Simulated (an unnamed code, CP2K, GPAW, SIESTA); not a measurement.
# Code comparison for HgI2 (Cmc2_1, 6 atoms in the cell)

Band-structure calculation.

```yaml
crystal:
  lattice:
    - [2.46657, -3.70211, 0.00000]
    - [2.46657, 3.70211, 0.00000]
    - [0.00000, 0.00000, 13.90428]
  atoms:
    - { symbol: Hg, position: [0.65651, 0.34349, 0.00125] }
    - { symbol: Hg, position: [0.34349, 0.65651, 0.50125] }
    - { symbol: I, position: [0.60265, 0.39735, 0.63110] }
    - { symbol: I, position: [0.39735, 0.60265, 0.13110] }
    - { symbol: I, position: [0.08497, 0.91503, 0.37094] }
    - { symbol: I, position: [0.91503, 0.08497, 0.87094] }
```

Shared settings, as the unnamed code writes them: kpoints.mp_grid.grid = 4 4 1; scf.occupations.method = fixed. Potentials and cutoffs stand in the table.

| code | model | gap along the path (eV) | smallest direct gap (eV) | cutoff |
|---|---|---|---|---|
| unnamed code | PBEsol, PAW files made with PBE | 2.13 | 2.24 | 30.9 Ry |
| GPAW | PBEsol, GPAW PAW datasets PBEsol (made by gpaw-setup) | 2.20 | 2.28 | 550 eV |
| SIESTA | GGA PBEsol, numerical atomic orbitals DZP, PseudoDojo PBEsol standard norm-conserving potentials (rewritten from UPF to PSML) | 2.51 | 2.69 | grid 350 Ry |
| CP2K | PBEsol, GPW, DZVP-MOLOPT-PBE-GTH basis, GTH-PBE potentials (POTENTIAL_UZH) | 2.19 | 2.41 | grid 500 Ry |

On the unnamed code's run: spin-orbit coupling is off.

The spread over the programs that give each value: gap along the path within 0.38 eV; smallest direct gap within 0.45 eV.

SIESTA and CP2K use small atom-centred bases, whose incompleteness enters pressures, forces and empty levels differently from a plane-wave cutoff.

In the gap along the path, SIESTA stands apart from the plane-wave programs.

The starting cell comes from a database of computed structures (which also holds hypothetical and non-ambient phases and stackings), without a prior relaxation at this level. Its lattice was rescaled by a random factor within 2.5 % of one.

Left out of this page: Quantum ESPRESSO and Elk (not drawn, or without a comparable value).

Keys are those of the unnamed code.
